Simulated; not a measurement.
# A computed series for TiC: response to strain

Consider TiC in the rock salt structure (space group Fm-3m, No. 225; a = 4.333 Å; relaxed with 0.1 eV smearing). Axes: x, y, z lie along the cube axes.

Strains are applied to the cell and any free atomic positions relax; under biaxial strain the out-of-plane vector relaxes too.

Method: PBE, no spin-orbit coupling.

```json
[
 {"biaxial strain, plane normal [111], relaxed out of plane (%)": "0", "out-of-plane strain (%)": "0.00"},
 {"biaxial strain, plane normal [111], relaxed out of plane (%)": "0.42", "out-of-plane strain (%)": "?"},
 {"biaxial strain, plane normal [111], relaxed out of plane (%)": "0.83", "out-of-plane strain (%)": "-0.48"},
 {"biaxial strain, plane normal [111], relaxed out of plane (%)": "1.25", "out-of-plane strain (%)": "-0.72"},
 {"biaxial strain, plane normal [111], relaxed out of plane (%)": "1.67", "out-of-plane strain (%)": "-0.96"},
 {"biaxial strain, plane normal [111], relaxed out of plane (%)": "2.08", "out-of-plane strain (%)": "-1.20"},
 {"biaxial strain, plane normal [111], relaxed out of plane (%)": "2.5", "out-of-plane strain (%)": "-1.44"}
]
```

Fit ε⊥ = −νε + γε² (strains in %) to the rows shown and predict the withheld row.

Least squares on the printed values gives ν = 0.58 (the biaxial Poisson response) and γ = 0.000 (largest residual 0.00 %); this predicts -0.24 %, and the run gives -0.24 %, in agreement.

Stability against distortions was not tested. The final runs are not spin-polarised.
